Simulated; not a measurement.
# Alloy series in YN

The parent structure is YN in the rock salt structure (space group Fm-3m, No. 225).

```yaml
crystal:
  lattice:
    - [0.00000, 2.45292, 2.45292]
    - [2.45292, 0.00000, 2.45292]
    - [2.45292, 2.45292, 0.00000]
  atoms:
    - { symbol: N, position: [0.00000, 0.00000, 0.00000] }
    - { symbol: Y, position: [0.50000, 0.50000, 0.50000] }
```

The other end (x = 1) is YB in the rock salt structure (space group Fm-3m, No. 225; a hypothetical phase, not in the database extracts checked): 19.13 Å³/atom, gap zero; this end may not be an ambient phase.

B replaces a fraction x of N; each row is one arrangement (x, atoms in the cell, starting space group or random), fully relaxed.

Level of theory: plane-wave PAW DFT at the PBE level (unnamed code 420 eV), no spin-orbit coupling.

Notes on the quantities. deviation of the volume from the linear: Vegard-type) interpolation; mixing energy: to 0.01 eV only: unlike meshes or grids; against an end that may be hypothetical.

| case | deviation of the volume from the linear | density | mixing energy |
|---|---|---|---|
| base | – | 5.79 g/cm³ | – |
| x(B) = 0.25, 8 atoms, Pmmm | -1.1 % | 5.41 g/cm³ | +0.08 eV/atom |
| x(B) = 0.25, 8 atoms, P4/mmm | ___ | 5.39 g/cm³ | ___ |
| x(B) = 0.25, 8 atoms, C2/m | -0.8 % | 5.39 g/cm³ | +0.08 eV/atom |
| x(B) = 0.333, 6 atoms, I4/mmm | -1.0 % | 5.27 g/cm³ | +0.11 eV/atom |
| x(B) = 0.5, 8 atoms, I4_1/amd | -1.7 % | 5.05 g/cm³ | +0.04 eV/atom |
| x(B) = 0.5, 8 atoms, C2/m | -0.2 % | 4.98 g/cm³ | -0.08 eV/atom |
| x(B) = 0.75, 8 atoms, I4/mmm | -0.8 % | 4.66 g/cm³ | +0.01 eV/atom |

Problem. Fill in the withheld entries from the trend.

Solution. 
- x(B) = 0.25, 8 atoms, P4/mmm, deviation of the volume from the linear: -0.9 %
- x(B) = 0.25, 8 atoms, P4/mmm, mixing energy: +0.10 eV/atom

These are small ordered cells, not random alloys; other orderings at the same x differ. Stability against distortions was not tested. All final runs are without spin polarisation. YB has a high density of states at the Fermi level and may be magnetic at this level. Under x(B) = 0.5, 8 atoms, C2/m the cell changed shape so far that it is another structure. The zero or small gap of YN can change with the level of theory.
